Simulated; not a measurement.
The parent structure is KNbO$_{3}$ in the cubic perovskite structure (space group Pm-3m, No. 221).

```
KNbO3
1.0
    3.99620     0.00000     0.00000
    0.00000     3.99620     0.00000
    0.00000     0.00000     3.99620
K Nb O
1 1 3
Direct
  0.00000   0.00000   0.00000
  0.50000   0.50000   0.50000
  0.00000   0.50000   0.50000
  0.50000   0.50000   0.00000
  0.50000   0.00000   0.50000
```

Cartesian axes are those of the cell as printed.

Level of theory: r2SCAN (PAW, no SOC).

For the base:

The pressure comes out as 0.01 GPa and the smallest direct gap comes out as 2.63 eV. The band gap comes out as 1.95 eV.

It is then changed as follows: tensile biaxial strain of 1.19 % in the plane normal to [110], as in epitaxy on a mismatched substrate; the out-of-plane cell vector and the atoms relax.

How does this affect the pressure, ratio −ε⊥/ε∥, energy relative to the base, smallest direct gap and band gap?

The pressure (mean of the normal stresses, compression positive) shrinks by 2.98 GPa, from 0.01 GPa to -2.97 GPa; the ratio −ε⊥/ε∥ amounts to 0.64; the energy increases by 4.3 meV/atom; the smallest direct gap shrinks by 0.10 eV, from 2.63 eV to 2.53 eV; the band gap falls by 0.08 eV to 1.87 eV.

Stability against distortions was not tested. Many cubic perovskites are stable only at high temperature; tilts and polar distortions were not tested. This is not the structure that KNbO3 has at room temperature and ambient pressure.
